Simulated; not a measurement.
## Cs2AgBiBr6: energy against volume

Cs2AgBiBr6 (Fm-3m, 37.815 Å³/atom and stress up to 0.01 GPa in the relaxed cell, cube axes along x, y and z) under an equal strain ε along all three axes. PBE in a plane-wave DFT program (PAW, default set), 420 eV, 5×5×5 Γ-centred mesh, Fermi-Dirac smearing 0.05 eV; ions are relaxed, or left where forces stay under 0.02 eV/Å, within the symmetry of each cell. Against the start cell, which lies near the measured one, the relaxed cell differs by 6.7 % in volume; the values below rest on it.

Here V stands for volume and E for E less E0.

```csv
volume (Å³/atom),E less E0 (meV/atom),pressure (GPa)
35.3194,12.16,1.69
36.1387,5.17,1.05
36.9705,1.22,0.48
37.8150,0.00,-0.01
38.6722,1.23,-0.44
39.5423,4.65,-0.81
40.4253,10.02,-1.13
41.3214,?,?
```

Task: Using the third-order Birch-Murnaghan form, a cubic in V^(-2/3), estimate the missing E at V = 41.3214 from the other rows, showing the fit.

Result: With u = V^(-2/3) - 0.0888, the rows have u = 0.0040947, 0.0026854, 0.0013080, -0.0000386, -0.0013552, -0.0026427, -0.0039019. Least squares gives E = 0.001 + 15.5·u + 691063·u² + 7421680·u³. Residuals (row less fit): -0.001, 0.000, 0.000, -0.001, -0.001, 0.001, -0.001; standard error 0.001 (degrees of freedom: 3). Its minimum lies at u = -0.0000112, so V0 = (0.0887888)^(-3/2) = 37.80. There d²E/du² = 1382000 and d³E/du³ = 4.453e7, so B0 = (4/9) × 37.80^(-7/3) × 1382000 × 0.160218 = 20.5 GPa (the last factor turns the table's units into GPa), and B0' = 4 + (2/3) × 0.0887888 × (4.453e7)/1382000 = 5.9. B0' rests on the cubic coefficient alone and has a standard error of 0.1 from these residuals. At the withheld row, u = -0.0051338, so E = 0.001 + 15.5 × (-0.0051338) + 691063 × (-0.0051338)² + 7421680 × (-0.0051338)³ = 17.131 meV/atom. The calculation gives 17.11 meV/atom, 0.021 meV/atom below the prediction (0.1 % of the range of E in the table). The row lies outside the fitted rows, so this is an extrapolation. The scatter of the fitted rows lies at the last printed digit.

The primitive cell can neither tilt nor turn polar against its symmetry, as such crystals can under strain. The start is a measured cell from the literature; how it stands against other phases or cation orders wasn't checked. Spin-orbit coupling is left out, which can shift these values for the heavy elements here. Other structures, which can take over under pressure, weren't tried. The same form fitted to the pressure column gives B0' = 5.9; series where the two differ by over 0.4 aren't shown. Rows are the converged runs of the series near zero and its far end, less any whose ions stayed unrelaxed beside relaxed ones; series whose fitted rows scatter by over a few per cent of the range, as at a crossing or softening among them, aren't shown in this form.
